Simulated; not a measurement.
An input (PBE, no spin-orbit coupling):

Input:
```yaml
crystal:
  lattice:
    - [3.1218173469, 0, 0]
    - [-1.5609086734, 2.7871887922, 0]
    - [0, 0, 5.2431974389]
  atoms:
    - { symbol: Ga, position: [0.3333333333, 0.6666666667, 0.0001355771] }
    - { symbol: Ga, position: [0.6666666667, 0.3333333333, 0.5001355771] }
    - { symbol: N, position: [0.3333333333, 0.6666666667, 0.3768644229] }
    - { symbol: N, position: [0.6666666667, 0.3333333333, 0.8768644229] }
basis: { ecutwfc: 420, ecutrho_ratio: 4, xc_grid: 2, fft_grid_basis: typed }
kpoints: { mp_grid: { grid: [12, 12, 6] } }
hamiltonian:
  xc: pbe
  dispersion: none
  pseudopotentials: { kind: paw }
scf: { occupations: { method: fermi_dirac, width: 0.05 }, convergence: { dr2_threshold: 0.0000000004 } }
relax: { f_tol: 0.005, max_steps: 50 }
output: { forces: true, stress: true }
checkpoint: { write: state.ck, write_every: 1000 }
```

Problem. Which symmetry and how many k-points will the program report, and about how many plane waves at Γ?

Solution. Space group Cmc21 (ITA 36) with 4 operations, k-points 172 of 864, and 893 plane waves at Γ.

Problem. And the final pressure?

Solution. 5.57 GPa (compression positive).

The cells carry an imposed strain or load. Stability against distortions was not tested. The cell was made from GaN in the wurtzite structure (space group P6_3mc, No. 186) by this change: uniaxial strain ε_xx = −3.00 %.
